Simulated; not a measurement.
CdGa2Te4, response to strain

Base system: CdGa2Te4 (space group I-4, No. 82; a = 6.1049 Å, c = 11.7879 Å). Axes: x, y, z lie along a, b, c of the conventional cell.

Strains are applied to the cell and any free atomic positions relax.

Computed with DFT with PBEsol, PAW potentials and a 420 eV plane-wave cutoff, no SOC.

Notes on the quantities. energy relative to the base: free energy F.

```csv
uniaxial strain ε_zz (%),energy relative to the base (meV/atom)
-3,4.3
-2.25,2.4
-1.5,?
-0.75,0.3
0,0.0
```

Question: Fit ΔE = Aε² + Bε³ (ε in %) to the rows shown and predict the withheld row.

Answer: Least squares on the printed values gives A = 0.473 and B = -0.0014 meV/atom (largest residual 0.0 meV/atom); this predicts 1.1 meV/atom, and the run gives 1.1 meV/atom, in agreement.

Stability against distortions was not tested.
